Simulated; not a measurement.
Nb2O5 (C2/c, No. 15, 14 atoms in the cell; start mp-604), treated with LDA (PAW).

Settings: plane-wave cutoff 520 eV, 8×8×6 k mesh (along the axes of the cell as run), Fermi–Dirac smearing 0.01 eV, no spin polarisation, scalar-relativistic PAW data made under PBE.

Cell (relaxed with PBEsol):

```
Nb2O5
1.0
    6.39382    -2.44303     0.00901
    6.39382     2.44303     0.00901
   -1.38693     0.00000     5.37530
Nb O
4 10
Direct
  0.61798   0.10079   0.24562
  0.38202   0.89921   0.75438
  0.89921   0.38202   0.25438
  0.10079   0.61798   0.74562
  0.27603   0.13526   0.12801
  0.72397   0.86474   0.87199
  0.86474   0.72397   0.37199
  0.13526   0.27603   0.62801
  0.10577   0.89423   0.75000
  0.89423   0.10577   0.25000
  0.66280   0.55855   0.97629
  0.33720   0.44145   0.02371
  0.44145   0.33720   0.52371
  0.55855   0.66280   0.47629
```

Problem. Predict the band gap, smallest direct gap on the k points sampled and Γ–Γ gap.

Solution. 
band gap: 2.58 eV
smallest direct gap on the k points sampled: 2.74 eV
Γ–Γ gap: 3.16 eV

Note: cell and atoms aren't relaxed at this level (largest force component 0.17 eV/Å, pressure -5.0 GPa).

Spin–orbit coupling is not included.

Computed values are for the static lattice.

A start named mp-… is a Materials Project structure, which need not be a measured phase.
